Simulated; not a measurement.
A periodic model of amorphous Si22O46H2 on bcc W (110): Atoms 1 to 48 are the crystal's; the lateral cell is the crystal's, and c was relaxed. No test for moments was run.

```
CELL_PARAMETERS angstrom
      9.55287     0.00000     0.00000
      0.00000     9.00653     0.00000
      0.00000     0.00000    21.45273
ATOMIC_POSITIONS crystal
  W  0.98060 0.94962 0.01006
  W  0.14189 0.19855 0.01196
  W  0.97150 0.45149 0.01429
  W  0.14350 0.70292 0.01546
  W  0.30686 0.94986 0.01706
  W  0.47501 0.19668 0.01579
  W  0.31110 0.45389 0.01252
  W  0.47655 0.69762 0.01311
  W  0.64020 0.95241 0.01229
  W  0.80661 0.19487 0.01413
  W  0.64218 0.44589 0.01651
  W  0.81309 0.69842 0.01571
  W  0.14187 0.95044 0.11618
  W  0.97391 0.19921 0.11518
  W  0.14059 0.44878 0.11559
  W  0.97384 0.70108 0.11555
  W  0.47461 0.94854 0.11584
  W  0.30818 0.20219 0.11606
  W  0.47445 0.45124 0.11621
  W  0.30659 0.69763 0.11749
  W  0.80608 0.94961 0.11613
  W  0.64177 0.19918 0.11611
  W  0.80683 0.45072 0.11714
  W  0.64058 0.70034 0.11601
  W  0.97509 0.94845 0.22088
  W  0.13921 0.20209 0.22054
  W  0.97500 0.45319 0.22152
  W  0.14235 0.69962 0.22145
  W  0.30783 0.95252 0.22046
  W  0.47839 0.20178 0.22009
  W  0.30813 0.44863 0.22329
  W  0.47398 0.69991 0.22172
  W  0.64107 0.94794 0.22092
  W  0.80834 0.20157 0.22070
  W  0.63979 0.45295 0.22213
  W  0.80798 0.69980 0.22125
  W  0.14151 0.95126 0.32199
  W  0.97544 0.19864 0.32102
  W  0.13834 0.45051 0.32692
  W  0.97404 0.70402 0.32914
  W  0.47431 0.94986 0.32228
  W  0.30921 0.18970 0.32350
  W  0.47027 0.44768 0.32770
  W  0.30652 0.70971 0.32245
  W  0.80703 0.95344 0.31993
  W  0.63947 0.20066 0.32102
  W  0.80695 0.44781 0.32249
  W  0.64112 0.70288 0.32922
  Si 0.14365 0.73688 0.65563
  Si 0.03452 0.04394 0.89802
  Si 0.44401 0.23064 0.74166
  Si 0.05542 0.84622 0.78454
  Si 0.88399 0.79467 0.57252
  Si 0.22733 0.22274 0.43473
  Si 0.41880 0.42316 0.51820
  Si 0.35882 0.75372 0.55128
  Si 0.83771 0.06758 0.79084
  Si 0.59752 0.90100 0.62145
  Si 0.91342 0.30540 0.59785
  Si 0.12249 0.37879 0.91617
  Si 0.81267 0.64525 0.45171
  Si 0.90503 0.57303 0.83531
  Si 0.39802 0.46421 0.83800
  Si 0.58869 0.23864 0.61856
  Si 0.00894 0.07561 0.51774
  Si 0.93591 0.34826 0.46765
  Si 0.23216 0.45800 0.72703
  Si 0.60983 0.71223 0.86970
  Si 0.55035 0.94089 0.76243
  Si 0.93540 0.36633 0.73547
  O  0.94029 0.39934 0.66103
  O  0.88730 0.10094 0.86181
  O  0.01001 0.15529 0.58730
  O  0.54129 0.06735 0.60418
  O  0.90227 0.91228 0.76458
  O  0.32686 0.54857 0.77843
  O  0.81346 0.66951 0.52715
  O  0.31283 0.30768 0.70479
  O  0.41627 0.05295 0.75365
  O  0.82270 0.46009 0.43413
  O  0.76357 0.89049 0.60669
  O  0.46046 0.30796 0.81095
  O  0.66185 0.69625 0.42341
  O  0.88623 0.19702 0.74308
  O  0.51566 0.77870 0.58012
  O  0.14821 0.83271 0.72067
  O  0.74955 0.26071 0.59653
  O  0.58514 0.80085 0.93584
  O  0.08244 0.34753 0.42628
  O  0.13546 0.20097 0.89570
  O  0.57696 0.26239 0.69459
  O  0.83750 0.47919 0.77675
  O  0.30510 0.53567 0.37976
  O  0.34157 0.57698 0.53817
  O  0.09298 0.39383 0.76205
  O  0.77757 0.67261 0.86522
  O  0.97998 0.45894 0.88553
  O  0.89242 0.17227 0.47557
  O  0.30776 0.30108 0.49430
  O  0.54014 0.80783 0.81343
  O  0.58049 0.86345 0.69556
  O  0.97070 0.90363 0.52581
  O  0.24697 0.81085 0.60434
  O  0.27607 0.44912 0.89221
  O  0.52519 0.55516 0.87012
  O  0.19736 0.56794 0.66990
  O  0.49341 0.35603 0.58081
  O  0.95741 0.41134 0.53838
  O  0.66976 0.05395 0.78831
  O  0.15351 0.08166 0.47700
  O  0.11871 0.94738 0.84090
  O  0.03034 0.67942 0.81157
  O  0.98641 0.72678 0.62589
  O  0.95350 0.71362 0.42023
  O  0.33882 0.84422 0.48652
  O  0.52962 0.44918 0.46070
  H  0.56416 0.55109 0.45312
  H  0.27230 0.92727 0.48515
```

Computed with PBE, scalar-relativistic without spin-orbit coupling (plane waves to 420 eV, PAW).

The film was packed at random, melted and quenched on the CHGNet potential while the crystal's atoms were held, annealed with the faces free, and all was then relaxed with DFT. O atoms were pushed apart under 1.9 Å during the dynamics, to hinder bonds among them. The hot cell started wider than the set density and was brought back towards it in steps. It is the lowest in DFT energy of 8 quenches. It is a model cell: composition and starting density were chosen by hand. No dispersion term was used.

Cut-offs for bonds: W-W 3.04 Å, W-Si 2.74 Å, W-O 2.51 Å, W-H 2.12 Å, Si-Si 2.60 Å, Si-O 1.96 Å, Si-H 1.70 Å, O-O 1.58 Å, O-H 1.16 Å, H-H 0.90 Å. Two cations that share two anions don't count as bonded, nor two that share one unless they lie closer than W-W 2.95 Å, W-Si 2.66 Å, Si-Si 2.38 Å.

**Question.** Which bonds join crystal and film, and how many per nm² of interface (two interfaces a cell)?

**Answer.** W-O: 10 (5.8 per nm²), W-Si: 4 (2.3 per nm²).

**Question.** Give the coordination and bond lengths of the film's atoms.

**Answer.** 
* **Mean coordination of Si by anions**: 3.86 (3 with 3, 19 with 4); 4 close contacts or bonds to cations besides
* **Mean coordination of O**: 2.11 (41 with 2, 5 with 3)
* **Mean coordination of H**: 1.00 (2 with 1)
* **Mean Si-O bond**: 1.640 Å (spread 0.028 Å, 85 counted)
* **Mean O-H bond**: 0.985 Å (spread 0.003 Å, 2 counted)
* **Bond angle at Si**: mean 108.9°, spread 8.1°
* **Bond angle at O**: mean 127.8°, spread 19.4°

**Question.** How many Si atoms have 0, 1, 2, 3 and 4 or more oxygen neighbours?

**Answer.** 3: 3, 4: 19.
